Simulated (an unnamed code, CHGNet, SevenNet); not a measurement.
**How the equilibrium lattice constant a of Ta2N (P-31m, No. 162; structure not from a measured cell) moves with the method**

No measured value is used here.

```tsv
level (code)	value (Å)
CHGNet-r²SCAN (CHGNet)	5.263
SevenNet-0 (SevenNet)	[?]
SevenNet-l3i5 (SevenNet)	5.314
LDA (unnamed code)	[?]
PBE (unnamed code)	5.314
PBEsol (unnamed code)	5.264
PBE-D3(BJ) (unnamed code)	5.273
PBE-D4 (unnamed code)	5.291
r²SCAN (unnamed code)	5.291
r²SCAN-D4 (unnamed code)	[?]
r²SCAN+rVV10 (unnamed code)	5.279
```

**Question.** Some entries are withheld; supply them.

**Answer.** 
- SevenNet-0 (SevenNet), value (Å): 5.319
- LDA (unnamed code), value (Å): 5.229
- r²SCAN-D4 (unnamed code), value (Å): 5.284

Density-functional levels without +SOC have no spin–orbit coupling. CHGNet-r²SCAN, SevenNet-0, SevenNet-l3i5, LDA, PBE, PBEsol, PBE-D3(BJ), PBE-D4, r²SCAN, r²SCAN-D4, r²SCAN+rVV10: the relaxation could not lower the start's symmetry, so the cell can be a saddle point above a distorted one. The unnamed code's density-functional and Hartree–Fock values are scalar-relativistic unless marked +SOC, with PAW data made under PBE.

Machine-learned potentials (CHGNet-r²SCAN, SevenNet-0, SevenNet-l3i5) are trained on DFT data, which may include these solids.
